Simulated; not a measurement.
## Effect of x(Pb) = 0.75, 12 atoms, C2/m on SnO2

Start from SnO2 in the rutile structure (space group P4_2/mnm, No. 136; a = 4.760 Å, c = 3.201 Å).

The other end (x = 1) is PbO$_{2}$ in the rutile structure (space group P4_2/mnm, No. 136): 14.10 Å³/atom, gap zero.

Perturbation: a fraction x = 0.75 of the Sn sites is given to Pb, ordered in a cell of 12 atoms (starting symmetry C2/m) and fully relaxed.

The values are results of r2SCAN (PAW; 500 eV plane waves; no spin-orbit coupling), not measurements. Settings: 6×6×7 k-points, 0.05 eV Fermi–Dirac smearing, for the changed cell.

```csv
quantity,base,changed,shift
volume per atom,12.09 Å³,13.55 Å³,+1.468 Å³
shortest interatomic distance,2.059 Å,2.075 Å,+0.016 Å
band gap,1.77 eV,zero,–
mixing energy (to 0.01 eV only: unlike meshes or grids),–,+0.01 eV/atom,–
deviation of the volume from the linear (Vegard-type) interpolation,–,-0.3 %,–
mean first-shell distances,–,"Sn–O 2.077 Å (end compound: bonds of 2.059 and 2.066 Å), Pb–O 2.169 Å (end compound: bonds of 2.167 and 2.178 Å)",–
```

These are small ordered cells, not random alloys; other orderings at the same x differ. With Pb present, leaving out spin-orbit coupling can change the band edges. No phonon test of stability was made. The final runs are not spin-polarised. Gaps under 0.05 eV, about the width of the smearing, are given as zero. A zero or small gap of SnPb3O8 and PbO2 can be the functional's error rather than a property of the material.
